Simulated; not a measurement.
Start from PbTiO3 (space group P4mm, No. 99; a = 3.842 Å, c = 4.487 Å). Axes: x, y, z lie along a, b, c of the conventional cell.

All numbers come from Kohn–Sham DFT with the r2SCAN functional, run with PAW and 500 eV plane waves, no spin-orbit coupling.

Strains are applied to the cell and any free atomic positions relax; under biaxial strain the out-of-plane vector relaxes too; under stress the whole cell relaxes.

One change was made to it. Results:

The band gap falls by 0.05 eV, from 2.15 eV to 2.10 eV; the smallest direct gap rises by 0.08 eV, from 3.16 eV to 3.24 eV.

Question: Which change produced these results?
(A) uniaxial stress, 8 GPa compression along z
(B) biaxial strain +0.36 %, plane normal [001], relaxed out of plane
(C) biaxial strain −0.61 %, plane normal [001], relaxed out of plane
(D) strain tensor (xx, yy, zz, yz, xz, xy) = (−1.89, −0.49, −0.04, +1.06, −1.21, −0.78) %

Answer: D, strain tensor (xx, yy, zz, yz, xz, xy) = (−1.89, −0.49, −0.04, +1.06, −1.21, −0.78) %. For comparison, the band gap in the other runs: biaxial strain +0.36 %, plane normal [001], relaxed out of plane gives 2.14 eV; uniaxial stress, 8 GPa compression along z gives 1.87 eV; biaxial strain −0.61 %, plane normal [001], relaxed out of plane gives 2.16 eV.

With Pb present, leaving out spin-orbit coupling can change the band edges. Beyond what the load breaks, stability against distortions was not tested. The final runs are not spin-polarised.
